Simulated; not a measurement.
Consider Ag3SI (space group R3, No. 146; a = 6.807 Å, c = 8.280 Å (hexagonal axes)).

Levels (PAW): PBEsol (420 eV, no spin-orbit coupling); PBEsol+SOC (420 eV, noncollinear with spin-orbit coupling).

The geometry is relaxed with PBEsol.

| Property | Result |
|---|---|
| PBEsol electron mass | 0.18 mₑ along c, 0.19 mₑ across (at Γ) |
| PBEsol lowest conduction level above the VBM at special points | Γ 0.54 eV; F 1.80 eV; L 3.17 eV; P₂ 3.93 eV |
| PBEsol smallest direct gap | 0.86 eV |

Problem. Predict the electron mass, lowest conduction level above the VBM at special points and smallest direct gap from PBEsol+SOC.

Solution. The electron mass becomes 0.17 mₑ along c, 0.18 mₑ across (at Γ) (PBEsol: 0.18 mₑ along c, 0.19 mₑ across (at Γ)); the lowest conduction level above the VBM at special points goes from Γ 0.54 eV; F 1.80 eV; L 3.17 eV; P₂ 3.93 eV to Γ 0.41 eV; F 1.66 eV; L 3.03 eV; P₂ 3.77 eV; the smallest direct gap drops by 0.08 eV, from 0.86 eV to 0.78 eV.

Single points use the geometry relaxed with PBEsol. Differences between runs with and without spin-orbit coupling are approximate. Spin-orbit coupling, missing from the scalar runs, can matter with I. Effective masses come from finite differences of ±0.01 Å⁻¹. Stability against distortions was not tested.
